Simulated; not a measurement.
**Hypothetical P6_3mc GeSe, response to strain**

Take GeSe (space group P6_3mc, No. 186; a = 4.710 Å, c = 5.685 Å; a hypothetical phase, not in the database extracts checked) as the base. Axes: x lies along a and z along c of the hexagonal cell.

Strains are applied to the cell and any free atomic positions relax; under biaxial strain the out-of-plane vector relaxes too.

Levels (PAW, earlier PAW set): PBEsol (420 eV, no spin-orbit coupling); HSE06 (420 eV, spin-orbit coupling left out).

Band gaps by level, all at the geometries relaxed with PBEsol:

```tsv
case	PBEsol	HSE06
base	0.54 eV	0.90 eV
biaxial strain +2.77 %, plane normal [001], relaxed out of plane	0.71 eV	1.12 eV
isotropic strain +2.66 %	0.91 eV	1.33 eV
```

Single points use the geometry relaxed with PBEsol. The hybrid gap comes from the SCF mesh plus the semilocal run's edge points and a few special points and is an upper bound. Whether these cells are dynamically stable was not tested.
